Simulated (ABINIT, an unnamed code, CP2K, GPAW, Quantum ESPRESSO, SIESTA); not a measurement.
**One structure in several programs: CdSe (P6_3mc, 8 atoms in the cell)**

Self-consistent single point, at a second geometry (lattice scaled by 0.98). First geometry:

```xyz
8
Lattice="4.3631 0.0000 0.0000 -2.1816 3.7786 0.0000 0.0000 0.0000 14.2838" Properties=species:S:1:pos:R:3 pbc="T T T"
Cd     0.0000     0.0000     0.0000
Cd     0.0000     0.0000     7.1419
Cd     2.1816     1.2595    10.7154
Cd     0.0000     2.5191     3.5735
Se     0.0000     0.0000    11.6007
Se     0.0000     0.0000     4.4588
Se     2.1816     1.2595     8.0459
Se     0.0000     2.5191     0.9040
```

Shared settings, as the unnamed code writes them: kpoints.mp_grid.grid = 4 4 1; scf.occupations.method = gaussian; scf.occupations.width = 0.136 eV. Potentials and cutoffs stand in the table.

```csv
code,model,ΔF from the first geometry (meV/atom),pressure (GPa),largest force (eV/Å),gap on the mesh (eV),cutoff
CP2K,"PBE, GPW, DZVP-MOLOPT-SR-GTH basis, GTH-PBE potentials (GTH_POTENTIALS)",31.7,4.75,0.116,0.662,grid 500 Ry
GPAW,"PBE, GPAW PAW datasets PBE (gpaw-data 1.0.1)",20.5,3.61,0.111,–,600 eV
Quantum ESPRESSO,"PBE, GBRV 1.5 ultrasoft (PBE) pseudopotentials",25.3,3.89,0.111,0.624,40 Ry
SIESTA,"GGA PBE, numerical atomic orbitals DZP, PseudoDojo PBE standard norm-conserving potentials (rewritten from UPF to PSML)",25.9,4.25,0.119,0.928,grid 350 Ry
unnamed code,"PBE, default PAW files",22.8,3.80,0.109,0.655,420 eV
ABINIT,"PBE, PAW (JTH v2.0 PBE PAW)",23.4,3.83,0.110,0.646,544 eV
```

Size of the force on each atom (eV/Å): Sizes of forces hide their directions.

```json
[
 {"code": "CP2K", "Cd1": "0.044", "Cd2": "0.044", "Cd3": "0.002", "Cd4": "0.002", "Se5": "0.116", "Se6": "0.116", "Se7": "0.070", "Se8": "0.070"},
 {"code": "GPAW", "Cd1": "0.035", "Cd2": "0.035", "Cd3": "0.002", "Cd4": "0.002", "Se5": "0.111", "Se6": "0.111", "Se7": "0.073", "Se8": "0.073"},
 {"code": "Quantum ESPRESSO", "Cd1": "0.037", "Cd2": "0.037", "Cd3": "0.002", "Cd4": "0.002", "Se5": "0.111", "Se6": "0.111", "Se7": "0.072", "Se8": "0.072"},
 {"code": "SIESTA", "Cd1": "0.016", "Cd2": "0.016", "Cd3": "0.027", "Cd4": "0.027", "Se5": "0.119", "Se6": "0.119", "Se7": "0.068", "Se8": "0.068"},
 {"code": "unnamed code", "Cd1": "0.034", "Cd2": "0.034", "Cd3": "0.003", "Cd4": "0.003", "Se5": "0.109", "Se6": "0.109", "Se7": "0.072", "Se8": "0.072"},
 {"code": "ABINIT", "Cd1": "0.035", "Cd2": "0.035", "Cd3": "0.003", "Cd4": "0.003", "Se5": "0.110", "Se6": "0.110", "Se7": "0.072", "Se8": "0.072"}
]
```

A dash marks a value that a program does not give, or that is left out as unsure.

No gap is tabulated for GPAW: it is not read from that output, or partly filled or unconverged empty levels leave it unsure.

Gaps are read on the mesh.

The spread over the programs that give each value: ΔF from the first geometry within 11.2 meV/atom; pressure within 1.14 GPa; largest force within 0.010 eV/Å; gap on the mesh within 0.304 eV.

CP2K and SIESTA use small atom-centred bases, whose incompleteness enters pressures, forces and empty levels differently from a plane-wave cutoff. The unnamed code's pressure is given at a fixed set of plane waves, as the other plane-wave codes print theirs; with its correction for the finite basis it is 3.84 GPa. In the gap, SIESTA (by 0.282) lies more than 0.12 eV from the median of the plane-wave programs.

The starting cell was generated: these elements placed on a structure prototype, without a prior relaxation; it need not be a known phase or ordering of this composition. For this run, on top of that: lattice scaled by 0.98.

Left out of this page: Elk (not drawn, or without a comparable value).

Keys are those of the unnamed code.
